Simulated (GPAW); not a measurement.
**GPAW run on RuF6 (Im-3m, 7 atoms in the cell): self-consistent single point**

Method: PBEsol, GPAW PAW datasets PBEsol (made by gpaw-setup) (plane waves; GPAW).

The input file:

```python
from ase import Atoms
from ase.units import GPa
from gpaw import GPAW, PW, FermiDirac

atoms = Atoms(['Ru', 'F', 'F', 'F', 'F', 'F', 'F'],
              cell=[[-3.198455, 3.198455, 3.198455],
                    [3.198455, -3.198455, 3.198455],
                    [3.198455, 3.198455, -3.198455]],
              positions=[[0.000000, 0.000000, 0.000000],
                         [1.865019, 0.000000, -0.000000],
                         [4.531891, -0.000000, 0.000000],
                         [0.000000, 1.865019, -0.000000],
                         [-0.000000, 4.531891, 0.000000],
                         [0.000000, -0.000000, 1.865019],
                         [-0.000000, 0.000000, 4.531891]],
              pbc=True)

atoms.set_initial_magnetic_moments([2.0, 0.0, 0.0, 0.0, 0.0, 0.0, 0.0])

calc = GPAW(spinpol=True,
            mode=PW(900),
            xc='PBEsol',
            kpts=(5, 5, 5),
            occupations=FermiDirac(0.05),
            nbands=-11,
            convergence={'forces': 0.001},
            symmetry={'symmorphic': False, 'tolerance': 0.0005},
            maxiter=120)

atoms.calc = calc

energy = atoms.get_potential_energy()
print('Energy (eV):', round(energy, 6))
forces = atoms.get_forces()
print('Forces (eV/Ang):')
print(forces.round(5))
stress = atoms.get_stress()
print('Stress (GPa, Voigt):', (stress / GPa).round(4))
```

The program printed (abridged):

```
Input parameters:
  convergence: {forces: 0.001}
  kpts: [5 5 5]
  maxiter: 120
  mode: {ecut: 900.0000000000001,
         name: pw}
  nbands: -11
  occupations: {fixmagmom: False,
                name: fermi-dirac,
                width: 0.05}
  spinpol: True
  symmetry: {symmorphic: False,
             tolerance: 0.0005}
  xc: PBEsol

species:
  Ru:
    name: Ruthenium
    Z: 44.0
    valence: 16
    core: 28
    charge: 0.0
    file: Ru.PBEsol.gz

    # Using partial waves for Ru as LCAO basis

  F:
    name: Fluorine
    Z: 9.0
    valence: 7
    core: 2
    charge: 0.0
    file: F.PBEsol.gz

    # Using partial waves for F as LCAO basis

Reference energy: -139418.117616  # eV

Spin-polarized calculation.
Initial magnetic moment: 2.000000

Convergence criteria:
 Maximum [total energy] change in last 3 cyles: 0.0005 eV / valence electron
 Maximum integral of absolute [dens]ity change: 0.0001 electrons / valence electron
 Maximum integral of absolute [eigenst]ate change: 4e-08 eV^2 / valence electron
 Maximum change in the atomic [forces] across last 2 cycles: 0.001 eV/Ang OR
Maximum error relative to the maximum force is below inf
 Maximum number of scf [iter]ations: 120

Symmetries present (total): 48
Symmetries with fractional translations: 0
125 k-points: 5 x 5 x 5 Monkhorst-Pack grid
10 k-points in the irreducible part of the Brillouin zone
       k-points in crystal coordinates                weights
   0:     0.00000000    0.00000000    0.00000000          1/125
   1:     0.20000000    0.00000000    0.00000000         12/125
   2:     0.20000000    0.20000000   -0.20000000          6/125
   [... 7 lines left out ...]

Wave functions: Plane wave expansion
  Cutoff energy: 900.000 eV
  Number of coefficients (min, max): 7996, 8056
  Pulay-stress correction: 0.000000 eV/Ang^3 (de/decut=0.000000)

Occupation numbers: Fermi-Dirac:
  width: 0.0500  # eV

Eigensolver

Densities:
  Coarse grid: 40*40*40 grid
  Fine grid: 80*80*80 grid
  Total Charge: 0.000000

Density mixing:
  Method: difference
  Backend: pulay
  Linear mixing parameter: 0.05
  old densities: 5
  Damping of long wavelength oscillations: 50

Hamiltonian:
  XC and Coulomb potentials evaluated on a 80*80*80 grid
  External potential:
    NoExternalPotential

XC parameters: PBEsol with 2 nearest neighbor stencil

Number of atoms: 7
Number of atomic orbitals: 37
Number of bands in calculation: 41
Number of valence electrons: 58
Bands to converge: occupied

Density initialized from atomic densities
  37 bands from LCAO basis set
  4 bands from random numbers

Atomic positions and initial magnetic moments

Positions:
   0 Ru     0.000000    0.000000    0.000000    ( 0.0000,  0.0000,  2.0000)
   1 F      1.865019    0.000000   -0.000000    ( 0.0000,  0.0000,  0.0000)
   2 F      4.531891   -0.000000    0.000000    ( 0.0000,  0.0000,  0.0000)
   3 F      0.000000    1.865019   -0.000000    ( 0.0000,  0.0000,  0.0000)
   4 F     -0.000000    4.531891    0.000000    ( 0.0000,  0.0000,  0.0000)
   5 F      0.000000   -0.000000    1.865019    ( 0.0000,  0.0000,  0.0000)
   6 F     -0.000000    0.000000    4.531891    ( 0.0000,  0.0000,  0.0000)

Unit cell:
           periodic     x           y           z      points  spacing
  1. axis:    yes   -3.198455    3.198455    3.198455    40     0.1131
  2. axis:    yes    3.198455   -3.198455    3.198455    40     0.1131
  3. axis:    yes    3.198455    3.198455   -3.198455    40     0.1131

  Lengths:   5.539887   5.539887   5.539887
  Angles:  109.471221 109.471221 109.471221

Effective grid spacing dv^(1/3) = 0.1269

     iter     time        total  log10-change:         magmom
                         energy   eigst   dens  force
iter:   1 --:--:--   -37.635420                          +1.9887
iter:   2 --:--:--   -35.730495   -1.21  -1.21           +1.9966
iter:   3 --:--:--   -33.374352   -0.75  -1.29           +2.0002
iter:   4 --:--:--   -33.435263   -1.89  -1.66           +1.9991
iter:   5 --:--:--   -33.326794   -1.70  -1.55           +1.9994
iter:   6 --:--:--   -33.222365   -2.54  -2.06           +2.0001
iter:   7 --:--:--   -33.217893   -2.23  -2.27           +2.0002
iter:   8 --:--:--   -33.207148c  -3.04  -2.53           +2.0000
iter:   9 --:--:--   -33.208953c  -3.73  -2.87           +2.0000
iter:  10 --:--:--   -33.207110c  -3.21  -2.78           +2.0000
iter:  11 --:--:--   -33.206991c  -4.98  -3.37           +2.0000
iter:  12 --:--:--   -33.206985c  -5.67  -4.08c          +2.0000
iter:  13 --:--:--   -33.206986c  -6.23  -4.10c          +2.0000
iter:  14 --:--:--   -33.206987c  -6.55  -4.17c          +2.0000
iter:  15 --:--:--   -33.206985c  -7.21  -4.20c          +2.0000
iter:  16 --:--:--   -33.206985c  -7.25  -4.22c          +2.0000
iter:  17 --:--:--   -33.206986c  -7.02  -4.34c          +2.0000
iter:  18 --:--:--   -33.206987c  -7.79c -4.98c          +2.0000
iter:  19 --:--:--   -33.206987c  -8.86c -5.15c -4.18c   +2.0000

Converged after 19 iterations.

Dipole moment: (-0.000000, 0.000000, 0.000000) |e|*Ang

Total magnetic moment: (0.000000, 0.000000, 2.000000)
Local magnetic moments:
   0 Ru ( 0.000000,  0.000000,  1.333000)
   1 F  ( 0.000000,  0.000000,  0.082216)
   2 F  ( 0.000000,  0.000000,  0.082216)
   3 F  ( 0.000000,  0.000000,  0.082216)
   4 F  ( 0.000000,  0.000000,  0.082216)
   5 F  ( 0.000000,  0.000000,  0.082216)
   6 F  ( 0.000000,  0.000000,  0.082216)

Energy contributions relative to reference atoms: (reference = -139418.117616)

Kinetic:         +5.480111
Potential:      -16.204416
External:        +0.000000
XC:             -22.192419
Entropy (-ST):   -0.082618
Local:           -0.248954
SIC:             +0.000000
--------------------------
Free energy:    -33.248296
Extrapolated:   -33.206987

Spin contamination: 0.034736 electrons
Showing only first 2 kpts
                      Up                     Down
 Kpt  Band  Eigenvalues  Occupancy  Eigenvalues  Occupancy
  0    27     -4.79677    1.00000     -4.54354    1.00000
  0    28     -2.98379    0.52207     -2.09275    0.00000
  0    29     -2.98379    0.52207     -2.09275    0.00000
  0    30     -2.98379    0.52206     -2.09275    0.00000

  1    27     -4.82164    1.00000     -4.56888    1.00000
  1    28     -3.02231    0.70238     -2.12922    0.00000
  1    29     -3.01400    0.66654     -2.12329    0.00000
  1    30     -2.96934    0.45001     -2.08245    0.00000

Fermi level: -2.97938

No gap
No difference between direct/indirect transitions
Energy (eV): -33.206987

Forces in eV/Ang:
  0 Ru    0.00000    0.00000   -0.00000
  1 F    -1.30993   -0.00000    0.00000
  2 F     1.30993   -0.00000    0.00000
  3 F    -0.00000   -1.30993    0.00000
  4 F     0.00000    1.30993    0.00000
  5 F     0.00000    0.00000   -1.30993
  6 F    -0.00000    0.00000    1.30993

Stress tensor:
     0.042930     0.000000     0.000000
     0.000000     0.042930     0.000000
     0.000000     0.000000     0.042930
Stress (GPa, Voigt): [6.8782 6.8782 6.8782 0.     0.     0.    ]
```

The run converged in 19 iterations. GPAW prints stress with tension positive.

At such cutoffs GPAW's stress carries a finite-basis (Pulay) error, which enters relaxed cells too; its log prints stress with tension positive.

The starting cell comes from a database of computed structures (which also holds hypothetical and non-ambient phases and stackings), without a prior relaxation at this level. Its lattice was rescaled by a random factor within 2.5 % of one. With one magnetic atom in the cell only a parallel order is possible. Forces in this geometry exceed 1 eV/Å.

Cost on one core of a shared machine: roughly 2 min.
